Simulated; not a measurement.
## Na: element substitutions

Base system: Na in the bcc (W type) structure (space group Im-3m, No. 229; a = 4.1707 Å).

Each row replaces one element on all its sites; cell and atoms are relaxed.

Method: PBEsol, PAW, 420 eV (spin-orbit coupling left out).

For the base:

The lattice parameter a is 4.171 Å.

Problem. The aim is a lattice parameter a between 1.739 Å and 1.890 Å. Which of these changes reaches it?
(A) Na → Ho
(B) Na → Cs
(C) Na → H

Solution. C, Na → H. It gives 1.800 Å; Na → Ho gives 3.977 Å; Na → Cs gives 6.008 Å. Changes not listed may reach it too

The magnetic state is the one reached from the starting moments; the real material's order can differ, and small cells can't hold many antiferromagnetic ones. The 4f electrons are in the valence with no U and their state was not checked, so volumes and moments can be off. Stability against distortions was not tested. For Ho in this form, whether it has been made was not checked. Spin-polarised in the final run: Ho; the other runs are not. This is not the structure that Ho has at room temperature and ambient pressure. Nor is it that of hydrogen, which is then a gas of H₂ molecules: the H cell here is a hypothetical metal of single atoms, held in the bcc structure by symmetry.
